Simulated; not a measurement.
A structure of Rh-slab on TaS2-1T (a run towards one local minimum of the spacing) (layers strained to one cell) off equilibrium:

```yaml
crystal:
  lattice:
    - [8.85091, 0.00000, 0.00000]
    - [-4.42546, 7.66512, 0.00000]
    - [0.00000, 0.00000, 30.28200]
  atoms:
    - { symbol: S, position: [0.23810, 0.04762, 0.29721] }
    - { symbol: S, position: [0.38095, 0.47619, 0.29721] }
    - { symbol: S, position: [0.52381, 0.90476, 0.29721] }
    - { symbol: S, position: [0.66667, 0.33333, 0.29721] }
    - { symbol: S, position: [0.80952, 0.76191, 0.29721] }
    - { symbol: S, position: [0.95238, 0.19048, 0.29721] }
    - { symbol: S, position: [0.09524, 0.61905, 0.29721] }
    - { symbol: Ta, position: [0.00000, 0.00000, 0.34372] }
    - { symbol: Ta, position: [0.14286, 0.42857, 0.34372] }
    - { symbol: Ta, position: [0.28571, 0.85714, 0.34372] }
    - { symbol: Ta, position: [0.42857, 0.28571, 0.34372] }
    - { symbol: Ta, position: [0.57143, 0.71429, 0.34372] }
    - { symbol: Ta, position: [0.71429, 0.14286, 0.34372] }
    - { symbol: Ta, position: [0.85714, 0.57143, 0.34372] }
    - { symbol: S, position: [0.19048, 0.23810, 0.39024] }
    - { symbol: S, position: [0.33333, 0.66667, 0.39024] }
    - { symbol: S, position: [0.47619, 0.09524, 0.39024] }
    - { symbol: S, position: [0.61905, 0.52381, 0.39024] }
    - { symbol: S, position: [0.76190, 0.95238, 0.39024] }
    - { symbol: S, position: [0.90476, 0.38095, 0.39024] }
    - { symbol: S, position: [0.04762, 0.80952, 0.39024] }
    - { symbol: Rh, position: [0.00000, 0.50000, 0.48600] }
    - { symbol: Rh, position: [0.16667, 0.83333, 0.48600] }
    - { symbol: Rh, position: [0.00000, 0.00000, 0.48600] }
    - { symbol: Rh, position: [0.16667, 0.33333, 0.48600] }
    - { symbol: Rh, position: [0.33333, 0.66667, 0.48600] }
    - { symbol: Rh, position: [0.33333, 0.16667, 0.48600] }
    - { symbol: Rh, position: [0.50000, 0.50000, 0.48600] }
    - { symbol: Rh, position: [0.66667, 0.83333, 0.48600] }
    - { symbol: Rh, position: [0.50000, 0.00000, 0.48600] }
    - { symbol: Rh, position: [0.66667, 0.33333, 0.48600] }
    - { symbol: Rh, position: [0.83333, 0.66667, 0.48600] }
    - { symbol: Rh, position: [0.83333, 0.16667, 0.48600] }
    - { symbol: Rh, position: [0.83333, 0.33333, 0.55826] }
    - { symbol: Rh, position: [0.00000, 0.66667, 0.55826] }
    - { symbol: Rh, position: [0.83333, 0.83333, 0.55826] }
    - { symbol: Rh, position: [0.00000, 0.16667, 0.55826] }
    - { symbol: Rh, position: [0.16667, 0.50000, 0.55826] }
    - { symbol: Rh, position: [0.16667, 0.00000, 0.55826] }
    - { symbol: Rh, position: [0.33333, 0.33333, 0.55826] }
    - { symbol: Rh, position: [0.50000, 0.66667, 0.55826] }
    - { symbol: Rh, position: [0.33333, 0.83333, 0.55826] }
    - { symbol: Rh, position: [0.50000, 0.16667, 0.55826] }
    - { symbol: Rh, position: [0.66667, 0.50000, 0.55826] }
    - { symbol: Rh, position: [0.66667, 0.00000, 0.55826] }
    - { symbol: Rh, position: [0.83333, 0.50000, 0.63052] }
    - { symbol: Rh, position: [0.00000, 0.83333, 0.63052] }
    - { symbol: Rh, position: [0.83333, 0.00000, 0.63052] }
    - { symbol: Rh, position: [0.00000, 0.33333, 0.63052] }
    - { symbol: Rh, position: [0.16667, 0.66667, 0.63052] }
    - { symbol: Rh, position: [0.16667, 0.16667, 0.63052] }
    - { symbol: Rh, position: [0.33333, 0.50000, 0.63052] }
    - { symbol: Rh, position: [0.50000, 0.83333, 0.63052] }
    - { symbol: Rh, position: [0.33333, 0.00000, 0.63052] }
    - { symbol: Rh, position: [0.50000, 0.33333, 0.63052] }
    - { symbol: Rh, position: [0.66667, 0.66667, 0.63052] }
    - { symbol: Rh, position: [0.66667, 0.16667, 0.63052] }
    - { symbol: Rh, position: [0.00000, 0.50000, 0.70278] }
    - { symbol: Rh, position: [0.16667, 0.83333, 0.70278] }
    - { symbol: Rh, position: [0.00000, 0.00000, 0.70278] }
    - { symbol: Rh, position: [0.16667, 0.33333, 0.70278] }
    - { symbol: Rh, position: [0.33333, 0.66667, 0.70278] }
    - { symbol: Rh, position: [0.33333, 0.16667, 0.70278] }
    - { symbol: Rh, position: [0.50000, 0.50000, 0.70278] }
    - { symbol: Rh, position: [0.66667, 0.83333, 0.70278] }
    - { symbol: Rh, position: [0.50000, 0.00000, 0.70278] }
    - { symbol: Rh, position: [0.66667, 0.33333, 0.70278] }
    - { symbol: Rh, position: [0.83333, 0.66667, 0.70278] }
    - { symbol: Rh, position: [0.83333, 0.16667, 0.70278] }
```

Level of theory: PBE+D3(BJ) (plane waves to 420 eV, PAW). No spin–orbit coupling; the runs are not spin-polarised. Its k-point mesh 5×5×1, Fermi–Dirac width 0.05 eV. A dipole correction is on.

**Question.** What forces act on the atoms (eV/Å, in the order given)?

**Answer.** 
| atom | Fx | Fy | Fz |
|---|---|---|---|
| S1 | -0.017 | 0.007 | -2.349 |
| S2 | 0.018 | -0.008 | -2.355 |
| S3 | -0.002 | 0.019 | -2.355 |
| S4 | 0.000 | 0.000 | -2.364 |
| S5 | 0.015 | 0.011 | -2.349 |
| S6 | 0.002 | -0.018 | -2.349 |
| S7 | -0.016 | -0.012 | -2.355 |
| Ta8 | 0.000 | 0.000 | 0.241 |
| Ta9 | 0.005 | 0.016 | 0.138 |
| Ta10 | 0.012 | -0.013 | 0.138 |
| Ta11 | 0.009 | -0.004 | 0.158 |
| Ta12 | -0.017 | -0.004 | 0.138 |
| Ta13 | -0.001 | 0.009 | 0.158 |
| Ta14 | -0.008 | -0.005 | 0.158 |
| S15 | -0.061 | 0.119 | 2.675 |
| S16 | 0.000 | 0.000 | 2.919 |
| S17 | 0.108 | -0.131 | 2.713 |
| S18 | -0.168 | -0.028 | 2.713 |
| S19 | -0.073 | -0.112 | 2.675 |
| S20 | 0.060 | 0.159 | 2.713 |
| S21 | 0.133 | -0.007 | 2.675 |
| Rh22 | -0.078 | -0.158 | -0.896 |
| Rh23 | -0.159 | 0.017 | -0.900 |
| Rh24 | 0.000 | 0.000 | -0.494 |
| Rh25 | 0.065 | -0.146 | -0.900 |
| Rh26 | 0.000 | 0.000 | -1.384 |
| Rh27 | -0.017 | 0.009 | -0.583 |
| Rh28 | 0.176 | 0.011 | -0.896 |
| Rh29 | 0.094 | 0.130 | -0.900 |
| Rh30 | -0.098 | 0.147 | -0.896 |
| Rh31 | 0.000 | 0.000 | -0.487 |
| Rh32 | 0.016 | 0.010 | -0.583 |
| Rh33 | 0.001 | -0.019 | -0.583 |
| Rh34 | -0.028 | -0.034 | 0.070 |
| Rh35 | -0.048 | -0.084 | 0.044 |
| Rh36 | -0.007 | 0.017 | 0.096 |
| Rh37 | 0.018 | -0.003 | 0.096 |
| Rh38 | 0.022 | -0.064 | -0.044 |
| Rh39 | -0.012 | -0.014 | 0.096 |
| Rh40 | 0.097 | 0.000 | 0.044 |
| Rh41 | 0.044 | 0.051 | -0.044 |
| Rh42 | -0.066 | 0.013 | -0.044 |
| Rh43 | -0.015 | 0.041 | 0.070 |
| Rh44 | 0.043 | -0.007 | 0.070 |
| Rh45 | -0.048 | 0.084 | 0.044 |
| Rh46 | -0.008 | 0.014 | -0.072 |
| Rh47 | -0.002 | 0.001 | -0.082 |
| Rh48 | 0.002 | 0.001 | -0.082 |
| Rh49 | 0.008 | 0.019 | -0.078 |
| Rh50 | 0.009 | 0.008 | -0.096 |
| Rh51 | 0.000 | -0.002 | -0.082 |
| Rh52 | -0.012 | 0.004 | -0.096 |
| Rh53 | 0.003 | -0.012 | -0.096 |
| Rh54 | 0.012 | -0.016 | -0.078 |
| Rh55 | -0.008 | -0.014 | -0.072 |
| Rh56 | -0.020 | -0.002 | -0.078 |
| Rh57 | 0.016 | 0.000 | -0.072 |
| Rh58 | 0.001 | -0.020 | 0.513 |
| Rh59 | -0.013 | 0.015 | 0.526 |
| Rh60 | 0.000 | 0.000 | 0.542 |
| Rh61 | -0.006 | -0.018 | 0.526 |
| Rh62 | 0.000 | 0.000 | 0.518 |
| Rh63 | -0.021 | 0.018 | 0.524 |
| Rh64 | 0.017 | 0.011 | 0.513 |
| Rh65 | 0.019 | 0.004 | 0.526 |
| Rh66 | -0.017 | 0.009 | 0.513 |
| Rh67 | 0.000 | 0.000 | 0.497 |
| Rh68 | 0.026 | 0.010 | 0.524 |
| Rh69 | -0.005 | -0.028 | 0.524 |
